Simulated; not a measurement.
Response to strain in SrTiO3

The parent structure is SrTiO3 in the cubic perovskite structure (space group Pm-3m, No. 221; a = 3.936 Å). Axes: x, y, z lie along the cube axes.

Strains are applied to the cell and any free atomic positions relax.

Level of theory: PBE (PAW, no spin-orbit coupling).

Notes on the quantities. energy relative to the base: free energy F.

```json
[
 {"variant": "base", "energy relative to the base": "0 meV/atom", "band gap": "1.84 eV", "smallest direct gap": "2.20 eV"},
 {"variant": "tensor shear ε_xy = +1.33 %", "energy relative to the base": "+3.0 meV/atom", "band gap": "1.78 eV", "smallest direct gap": "2.08 eV"},
 {"variant": "tensor shear ε_xy = +1.00 %", "energy relative to the base": "+1.7 meV/atom", "band gap": "1.79 eV", "smallest direct gap": "2.11 eV"},
 {"variant": "tensor shear ε_xy = +0.67 %", "energy relative to the base": "?", "band gap": "?", "smallest direct gap": "?"},
 {"variant": "tensor shear ε_xy = +2.00 %", "energy relative to the base": "+6.7 meV/atom", "band gap": "1.75 eV", "smallest direct gap": "2.01 eV"},
 {"variant": "tensor shear ε_xy = +0.33 %", "energy relative to the base": "+0.2 meV/atom", "band gap": "1.83 eV", "smallest direct gap": "2.17 eV"}
]
```

### Question
Some entries are withheld; estimate them.

### Answer

- tensor shear ε_xy = +0.67 %, energy relative to the base: +0.7 meV/atom
- tensor shear ε_xy = +0.67 %, band gap: 1.81 eV
- tensor shear ε_xy = +0.67 %, smallest direct gap: 2.14 eV

Whether these cells are dynamically stable was not tested. All final runs are without spin polarisation. Many cubic perovskites are stable only at high temperature; tilts and polar distortions were not tested.
